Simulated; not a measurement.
Consider SnTe in the rock salt structure (space group Fm-3m, No. 225; a = 6.4093 Å). Axes: x, y, z lie along the cube axes.

Perturbation: uniaxial stress, 2 GPa tension along x, with the cell and atoms free to relax against it.

Levels (PAW, earlier PAW set): PBE (420 eV, no spin-orbit coupling); r2SCAN (500 eV, no SOC); HSE06 (420 eV, no SOC); PBE+SOC (420 eV, noncollinear with spin-orbit coupling); HSE06+SOC (420 eV, spin-orbit coupling included).

One geometry, relaxed with PBE, under each level:

```json
[
 {"level": "PBE", "band gap": "0.08 eV", "lowest conduction level above the VBM at special points": "N 0.08 eV; P 0.83 eV; G 0.97 eV; R 0.97 eV", "pressure": "-0.66 GPa"},
 {"level": "r2SCAN", "band gap": "0.21 eV", "lowest conduction level above the VBM at special points": "N 0.21 eV; P 0.86 eV; G 1.01 eV; R 1.01 eV", "pressure": "-1.43 GPa"},
 {"level": "HSE06", "band gap": "(withheld)", "lowest conduction level above the VBM at special points": "(withheld)", "pressure": "–"},
 {"level": "PBE+SOC", "band gap": "0.07 eV", "lowest conduction level above the VBM at special points": "N 0.07 eV; P 0.84 eV; G 0.99 eV; R 0.99 eV", "pressure": "-0.64 GPa"},
 {"level": "HSE06+SOC", "band gap": "0.15 eV", "lowest conduction level above the VBM at special points": "N 0.15 eV; P 1.06 eV; G 1.20 eV; Γ 3.08 eV", "pressure": "–"}
]
```

### Question
Give the withheld HSE06 results.

### Answer

- HSE06, band gap: 0.34 eV
- HSE06, lowest conduction level above the VBM at special points: N 0.34 eV; P 1.12 eV; G 1.27 eV; Γ 3.47 eV

Single points use the geometry relaxed with PBE. Their cutoffs differ, which shifts pressures a little. The hybrid gap comes from the SCF mesh plus the semilocal run's edge points and a few special points and is an upper bound. The spin-orbit shifts are approximate. With Te present, leaving out spin-orbit coupling can change the band edges. Load acts through the strain it causes; cell and atoms are relaxed under it. Beyond what the load breaks, stability against distortions was not tested. The zero or small gap of SnTe can change with the level of theory. Labels are those of the standard path for the cell's own space group.
